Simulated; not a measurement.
# (MgSe)2/(ScAs)16 rock salt (001) superlattice on BaO

A (001) superlattice of 2 layers of MgSe and 16 of ScAs (both in the rock salt type), in-plane lattice that of BaO; the cell holds Mg2Se2Sc16As16.

All values below come from PBE (plane waves to 420 eV, PAW). No spin–orbit coupling. Its k-point mesh 9×9×1, Fermi–Dirac width 0.05 eV.

period: 49.20 Å
in-plane lattice vector: 3.941 Å
strain of bulk MgSe held on this lattice, in plane and along the normal: +1.20 %, then -0.70 %
strain of bulk ScAs held on this lattice, in plane and along the normal: +1.64 %, then -0.57 %
PBE gap of the superlattice by band count: none or nearly none, so that it is metallic at this level

```
CELL_PARAMETERS angstrom
      3.94120     0.00000     0.00000
      0.00000     3.94120     0.00000
      0.00000     0.00000    49.19530
ATOMIC_POSITIONS crystal
  Mg 0.00000 0.00000 0.99930
  Se 0.50000 0.50000 0.00048
  Mg 0.50000 0.50000 0.05657
  Se 0.00000 0.00000 0.05538
  Sc 0.00000 0.00000 0.11248
  As 0.50000 0.50000 0.11198
  Sc 0.50000 0.50000 0.16760
  As 0.00000 0.00000 0.16764
  Sc 0.00000 0.00000 0.22314
  As 0.50000 0.50000 0.22305
  Sc 0.50000 0.50000 0.27853
  As 0.00000 0.00000 0.27854
  Sc 0.00000 0.00000 0.33396
  As 0.50000 0.50000 0.33396
  Sc 0.50000 0.50000 0.38937
  As 0.00000 0.00000 0.38939
  Sc 0.00000 0.00000 0.44480
  As 0.50000 0.50000 0.44480
  Sc 0.50000 0.50000 0.50022
  As 0.00000 0.00000 0.50023
  Sc 0.00000 0.00000 0.55565
  As 0.50000 0.50000 0.55564
  Sc 0.50000 0.50000 0.61106
  As 0.00000 0.00000 0.61107
  Sc 0.00000 0.00000 0.66650
  As 0.50000 0.50000 0.66647
  Sc 0.50000 0.50000 0.72191
  As 0.00000 0.00000 0.72191
  Sc 0.00000 0.00000 0.77734
  As 0.50000 0.50000 0.77733
  Sc 0.50000 0.50000 0.83273
  As 0.00000 0.00000 0.83282
  Sc 0.00000 0.00000 0.88827
  As 0.50000 0.50000 0.88822
  Sc 0.50000 0.50000 0.94339
  As 0.00000 0.00000 0.94388
```
